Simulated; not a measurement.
Relaxed slabs of Mo2S4 in one surface cell, with vacuum along the third vector.

Method: PBE with D3(BJ) dispersion (plane waves to 420 eV, PAW).

Slab: 6 atoms; k 9x9x1, smearing 0.025 eV, dipole-corrected; all atoms relaxed; held to the start's symmetry, so lower structures may exist; no spin, no spin-orbit, no U.

Slab A:

```xyz
6
Lattice="3.1610 0.0000 0.0000 -1.5805 2.7375 0.0000 0.0000 0.0000 27.0000" Properties=species:S:1:pos:R:3 pbc="T T T"
Mo     1.5805     0.9125     9.5439
S      0.0000     1.8250     7.9790
S      0.0000     1.8250    11.1072
Mo     1.5805     0.9125    16.1806
S      0.0000     1.8250    14.6173
S      0.0000     1.8250    17.7455
```

Slab B:

```xyz
6
Lattice="3.1610 0.0000 0.0000 -1.5805 2.7375 0.0000 0.0000 0.0000 27.0000" Properties=species:S:1:pos:R:3 pbc="T T T"
Mo     1.5805     0.9125     9.5184
S      0.0000     1.8250     7.9522
S      0.0000     1.8250    11.0808
Mo     0.0000     1.8250    15.5570
S      3.1610     0.0000    13.9930
S      3.1610     0.0000    17.1221
```

Problem. Order them by energy (lowest first) at the level PBE with D3(BJ) dispersion.

Solution. B (0.00 eV a cell, gap 1.16 eV), A (0.09 eV a cell, gap 1.47 eV)
